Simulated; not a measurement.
Consider this model of amorphous silicon (Si192).

```yaml
crystal:
  lattice:
    - [15.43779, -0.13835, 0.34119]
    - [-0.13835, 15.46812, -0.51763]
    - [0.34119, -0.51763, 15.66942]
  atoms:
    - { symbol: Si, position: [0.41680, 0.30616, 0.78973] }
    - { symbol: Si, position: [0.39039, 0.63144, 0.78242] }
    - { symbol: Si, position: [0.85583, 0.95184, 0.55728] }
    - { symbol: Si, position: [0.05850, 0.95393, 0.46152] }
    - { symbol: Si, position: [0.62830, 0.96383, 0.63831] }
    - { symbol: Si, position: [0.66497, 0.30087, 0.65378] }
    - { symbol: Si, position: [0.06495, 0.76836, 0.19613] }
    - { symbol: Si, position: [0.05120, 0.33994, 0.35841] }
    - { symbol: Si, position: [0.90762, 0.32073, 0.02591] }
    - { symbol: Si, position: [0.01823, 0.12785, 0.97208] }
    - { symbol: Si, position: [0.45773, 0.41953, 0.68698] }
    - { symbol: Si, position: [0.76456, 0.55526, 0.35317] }
    - { symbol: Si, position: [0.81749, 0.98558, 0.15067] }
    - { symbol: Si, position: [0.46549, 0.21343, 0.43400] }
    - { symbol: Si, position: [0.39528, 0.96766, 0.38265] }
    - { symbol: Si, position: [0.50699, 0.75969, 0.60138] }
    - { symbol: Si, position: [0.59203, 0.45014, 0.86454] }
    - { symbol: Si, position: [0.62944, 0.67055, 0.59471] }
    - { symbol: Si, position: [0.00474, 0.09462, 0.44053] }
    - { symbol: Si, position: [0.76925, 0.16169, 0.44294] }
    - { symbol: Si, position: [0.51048, 0.88320, 0.69112] }
    - { symbol: Si, position: [0.74489, 0.78126, 0.16792] }
    - { symbol: Si, position: [0.75398, 0.81964, 0.31193] }
    - { symbol: Si, position: [0.91752, 0.94121, 0.69003] }
    - { symbol: Si, position: [0.20050, 0.82230, 0.83570] }
    - { symbol: Si, position: [0.70727, 0.98757, 0.76728] }
    - { symbol: Si, position: [0.98835, 0.49344, 0.67421] }
    - { symbol: Si, position: [0.18025, 0.77930, 0.28543] }
    - { symbol: Si, position: [0.86146, 0.18496, 0.81403] }
    - { symbol: Si, position: [0.53700, 0.36720, 0.28765] }
    - { symbol: Si, position: [0.09200, 0.58194, 0.45346] }
    - { symbol: Si, position: [0.30270, 0.84524, 0.94025] }
    - { symbol: Si, position: [0.26059, 0.51093, 0.13870] }
    - { symbol: Si, position: [0.96189, 0.65878, 0.21216] }
    - { symbol: Si, position: [0.49639, 0.88376, 0.08665] }
    - { symbol: Si, position: [0.02015, 0.83393, 0.71494] }
    - { symbol: Si, position: [0.43430, 0.37324, 0.04964] }
    - { symbol: Si, position: [0.86280, 0.26358, 0.37164] }
    - { symbol: Si, position: [0.94717, 0.37820, 0.57402] }
    - { symbol: Si, position: [0.78166, 0.12623, 0.11806] }
    - { symbol: Si, position: [0.78032, 0.52514, 0.65231] }
    - { symbol: Si, position: [0.96376, 0.37993, 0.15590] }
    - { symbol: Si, position: [0.15207, 0.64137, 0.57919] }
    - { symbol: Si, position: [0.40966, 0.73826, 0.90041] }
    - { symbol: Si, position: [0.23384, 0.58547, 0.77868] }
    - { symbol: Si, position: [0.08807, 0.22240, 0.43881] }
    - { symbol: Si, position: [0.25171, 0.13108, 0.53768] }
    - { symbol: Si, position: [0.11266, 0.42908, 0.93660] }
    - { symbol: Si, position: [0.44260, 0.24664, 0.29223] }
    - { symbol: Si, position: [0.92387, 0.40335, 0.43209] }
    - { symbol: Si, position: [0.29661, 0.99262, 0.57165] }
    - { symbol: Si, position: [0.00122, 0.84754, 0.98244] }
    - { symbol: Si, position: [0.39400, 0.55957, 0.18947] }
    - { symbol: Si, position: [0.16202, 0.92268, 0.55845] }
    - { symbol: Si, position: [0.53153, 0.76178, 0.98446] }
    - { symbol: Si, position: [0.58245, 0.00498, 0.02628] }
    - { symbol: Si, position: [0.37568, 0.98000, 0.92924] }
    - { symbol: Si, position: [0.60530, 0.57591, 0.47283] }
    - { symbol: Si, position: [0.18239, 0.01227, 0.13101] }
    - { symbol: Si, position: [0.28573, 0.39214, 0.38566] }
    - { symbol: Si, position: [0.87100, 0.66559, 0.86563] }
    - { symbol: Si, position: [0.87490, 0.09628, 0.52080] }
    - { symbol: Si, position: [0.39069, 0.16575, 0.86676] }
    - { symbol: Si, position: [0.24098, 0.49824, 0.88946] }
    - { symbol: Si, position: [0.07348, 0.29428, 0.21124] }
    - { symbol: Si, position: [0.36138, 0.23790, 0.54324] }
    - { symbol: Si, position: [0.76119, 0.86188, 0.97558] }
    - { symbol: Si, position: [0.29143, 0.25801, 0.30946] }
    - { symbol: Si, position: [0.65556, 0.78859, 0.89670] }
    - { symbol: Si, position: [0.21398, 0.03466, 0.28003] }
    - { symbol: Si, position: [0.76154, 0.35004, 0.99744] }
    - { symbol: Si, position: [0.91671, 0.18322, 0.08072] }
    - { symbol: Si, position: [0.04719, 0.03847, 0.84797] }
    - { symbol: Si, position: [0.53958, 0.26289, 0.03119] }
    - { symbol: Si, position: [0.67377, 0.91967, 0.40399] }
    - { symbol: Si, position: [0.77960, 0.49884, 0.99145] }
    - { symbol: Si, position: [0.48736, 0.77157, 0.45696] }
    - { symbol: Si, position: [0.65198, 0.66166, 0.14485] }
    - { symbol: Si, position: [0.54286, 0.65885, 0.36776] }
    - { symbol: Si, position: [0.35879, 0.89072, 0.16160] }
    - { symbol: Si, position: [0.18797, 0.32166, 0.74434] }
    - { symbol: Si, position: [0.03312, 0.01677, 0.14665] }
    - { symbol: Si, position: [0.34155, 0.71036, 0.03127] }
    - { symbol: Si, position: [0.65419, 0.59527, 0.71480] }
    - { symbol: Si, position: [0.28693, 0.36711, 0.09146] }
    - { symbol: Si, position: [0.14805, 0.53179, 0.24107] }
    - { symbol: Si, position: [0.21292, 0.17773, 0.69169] }
    - { symbol: Si, position: [0.74765, 0.47717, 0.22540] }
    - { symbol: Si, position: [0.16926, 0.64730, 0.34512] }
    - { symbol: Si, position: [0.84290, 0.01247, 0.29401] }
    - { symbol: Si, position: [0.27756, 0.81941, 0.70226] }
    - { symbol: Si, position: [0.21596, 0.15300, 0.38880] }
    - { symbol: Si, position: [0.94120, 0.43488, 0.80372] }
    - { symbol: Si, position: [0.52484, 0.11474, 0.80980] }
    - { symbol: Si, position: [0.83375, 0.99184, 0.93372] }
    - { symbol: Si, position: [0.75415, 0.74028, 0.53897] }
    - { symbol: Si, position: [0.48333, 0.49037, 0.50796] }
    - { symbol: Si, position: [0.01805, 0.52465, 0.16292] }
    - { symbol: Si, position: [0.06544, 0.89082, 0.85043] }
    - { symbol: Si, position: [0.12847, 0.68499, 0.83537] }
    - { symbol: Si, position: [0.49850, 0.34108, 0.91348] }
    - { symbol: Si, position: [0.46178, 0.08409, 0.67612] }
    - { symbol: Si, position: [0.63418, 0.22169, 0.78725] }
    - { symbol: Si, position: [0.49982, 0.06670, 0.42652] }
    - { symbol: Si, position: [0.73088, 0.14275, 0.67820] }
    - { symbol: Si, position: [0.89315, 0.88098, 0.33623] }
    - { symbol: Si, position: [0.60667, 0.44041, 0.17798] }
    - { symbol: Si, position: [0.91058, 0.53385, 0.92140] }
    - { symbol: Si, position: [0.05359, 0.33927, 0.82016] }
    - { symbol: Si, position: [0.13901, 0.91828, 0.33851] }
    - { symbol: Si, position: [0.86979, 0.20114, 0.64025] }
    - { symbol: Si, position: [0.43351, 0.43718, 0.37834] }
    - { symbol: Si, position: [0.23618, 0.14030, 0.07933] }
    - { symbol: Si, position: [0.28815, 0.36075, 0.84864] }
    - { symbol: Si, position: [0.69959, 0.34287, 0.85971] }
    - { symbol: Si, position: [0.52094, 0.53364, 0.76664] }
    - { symbol: Si, position: [0.10932, 0.78573, 0.05829] }
    - { symbol: Si, position: [0.91248, 0.61807, 0.65323] }
    - { symbol: Si, position: [0.01554, 0.90513, 0.24553] }
    - { symbol: Si, position: [0.82369, 0.90228, 0.80388] }
    - { symbol: Si, position: [0.89417, 0.64308, 0.34562] }
    - { symbol: Si, position: [0.70891, 0.05412, 0.35023] }
    - { symbol: Si, position: [0.96052, 0.08206, 0.73995] }
    - { symbol: Si, position: [0.72030, 0.66355, 0.83440] }
    - { symbol: Si, position: [0.33003, 0.78765, 0.26366] }
    - { symbol: Si, position: [0.72334, 0.12259, 0.85147] }
    - { symbol: Si, position: [0.56652, 0.62486, 0.02976] }
    - { symbol: Si, position: [0.36390, 0.01769, 0.25019] }
    - { symbol: Si, position: [0.01116, 0.21547, 0.69477] }
    - { symbol: Si, position: [0.27461, 0.89965, 0.44689] }
    - { symbol: Si, position: [0.65845, 0.31656, 0.10242] }
    - { symbol: Si, position: [0.54756, 0.72824, 0.23689] }
    - { symbol: Si, position: [0.30095, 0.62981, 0.41318] }
    - { symbol: Si, position: [0.20780, 0.32313, 0.97191] }
    - { symbol: Si, position: [0.18270, 0.10263, 0.81981] }
    - { symbol: Si, position: [0.71593, 0.07807, 0.99184] }
    - { symbol: Si, position: [0.72045, 0.88770, 0.54000] }
    - { symbol: Si, position: [0.34791, 0.77261, 0.41179] }
    - { symbol: Si, position: [0.94091, 0.56707, 0.45470] }
    - { symbol: Si, position: [0.03010, 0.53815, 0.01293] }
    - { symbol: Si, position: [0.23649, 0.87197, 0.07669] }
    - { symbol: Si, position: [0.15158, 0.45771, 0.37004] }
    - { symbol: Si, position: [0.50372, 0.50375, 0.09801] }
    - { symbol: Si, position: [0.41978, 0.57458, 0.33392] }
    - { symbol: Si, position: [0.66454, 0.31533, 0.34513] }
    - { symbol: Si, position: [0.83000, 0.33312, 0.78074] }
    - { symbol: Si, position: [0.52703, 0.88691, 0.37737] }
    - { symbol: Si, position: [0.69596, 0.90533, 0.11327] }
    - { symbol: Si, position: [0.25261, 0.58819, 0.01475] }
    - { symbol: Si, position: [0.59592, 0.88554, 0.81055] }
    - { symbol: Si, position: [0.06491, 0.28582, 0.57648] }
    - { symbol: Si, position: [0.57455, 0.04038, 0.28806] }
    - { symbol: Si, position: [0.56373, 0.06816, 0.56040] }
    - { symbol: Si, position: [0.57557, 0.39939, 0.58193] }
    - { symbol: Si, position: [0.97097, 0.24734, 0.90346] }
    - { symbol: Si, position: [0.36871, 0.11338, 0.00824] }
    - { symbol: Si, position: [0.70335, 0.47690, 0.53067] }
    - { symbol: Si, position: [0.00315, 0.16006, 0.19476] }
    - { symbol: Si, position: [0.77342, 0.41696, 0.40533] }
    - { symbol: Si, position: [0.59135, 0.28529, 0.47472] }
    - { symbol: Si, position: [0.93255, 0.97206, 0.04479] }
    - { symbol: Si, position: [0.29992, 0.61373, 0.56187] }
    - { symbol: Si, position: [0.17139, 0.38848, 0.61758] }
    - { symbol: Si, position: [0.57405, 0.88877, 0.21606] }
    - { symbol: Si, position: [0.83625, 0.34706, 0.24284] }
    - { symbol: Si, position: [0.14727, 0.79310, 0.62874] }
    - { symbol: Si, position: [0.80490, 0.36686, 0.64116] }
    - { symbol: Si, position: [0.22442, 0.26441, 0.17840] }
    - { symbol: Si, position: [0.98367, 0.69822, 0.76794] }
    - { symbol: Si, position: [0.35938, 0.48306, 0.59802] }
    - { symbol: Si, position: [0.13901, 0.52920, 0.67144] }
    - { symbol: Si, position: [0.29142, 0.36604, 0.52896] }
    - { symbol: Si, position: [0.93264, 0.13155, 0.32122] }
    - { symbol: Si, position: [0.94051, 0.85391, 0.47315] }
    - { symbol: Si, position: [0.86308, 0.69984, 0.11780] }
    - { symbol: Si, position: [0.66622, 0.56411, 0.93106] }
    - { symbol: Si, position: [0.90416, 0.70354, 0.53154] }
    - { symbol: Si, position: [0.87559, 0.76149, 0.98481] }
    - { symbol: Si, position: [0.77682, 0.57445, 0.12258] }
    - { symbol: Si, position: [0.36793, 0.20109, 0.68431] }
    - { symbol: Si, position: [0.31663, 0.03670, 0.81217] }
    - { symbol: Si, position: [0.41089, 0.70405, 0.16477] }
    - { symbol: Si, position: [0.47483, 0.11843, 0.21663] }
    - { symbol: Si, position: [0.12325, 0.65336, 0.98148] }
    - { symbol: Si, position: [0.16339, 0.17828, 0.96072] }
    - { symbol: Si, position: [0.52435, 0.99197, 0.89213] }
    - { symbol: Si, position: [0.75737, 0.70083, 0.39237] }
    - { symbol: Si, position: [0.49989, 0.12604, 0.07157] }
    - { symbol: Si, position: [0.66211, 0.18151, 0.54948] }
    - { symbol: Si, position: [0.37655, 0.70620, 0.65852] }
    - { symbol: Si, position: [0.72471, 0.24555, 0.20828] }
    - { symbol: Si, position: [0.36969, 0.95172, 0.69206] }
```

Computed with PBE, scalar-relativistic without spin-orbit coupling (plane waves to 420 eV, PAW). Neutral PBE cell, which sets geometry, pressure and energy: sampling: a 2×2×2 Γ-centred mesh; Fermi-Dirac width 0.05 eV; no spin polarisation.

The cell was made by melting and quenching with the CHGNet potential and then relaxed with DFT. The hot cell started wider than the set density and was brought back towards it in steps. It is the lowest in DFT energy of 4 quenches. It is a model cell: composition and starting density were chosen by hand, and all elements were melted together. No dispersion term was used. Its density started from a set value of 2.40 and ended at 2.40 g/cm³. The simulated quench (nominally 120 K/ps over its main leg) is rapid and tends to freeze in more defects than a deposited or slowly cooled glass has. A cell of this size samples the disorder only roughly. The volume was held where the preparation left it and the shape relaxed.

### Question
Give the pressure, the energy against reference phases and the spacing of the highest filled and lowest empty levels.

### Answer

```yaml
Pressure on a 2×2×2 Γ-centred mesh: 3.06 GPa
Largest force and stress component on that mesh (the relaxation ran on the zone centre alone): 0.15 eV/Å and 3.1 GPa
Energy relative to silicon (lowest mix at this level among the phases computed, not always the ambient ones): 0.283 eV/atom
Gap on a 2×2×2 Γ-centred mesh (PBE): within the smearing (under twice its width)
```

The levels at the Fermi energy are partly filled. A closed spacing in one fast-quenched cell at PBE doesn't show the material to be a metal.

Bonds are counted up to Si-Si 2.64 Å.

A PBE run started with 1 μB on atoms that lack a bond or may hold spare charge lost its moments; other starts weren't tried.
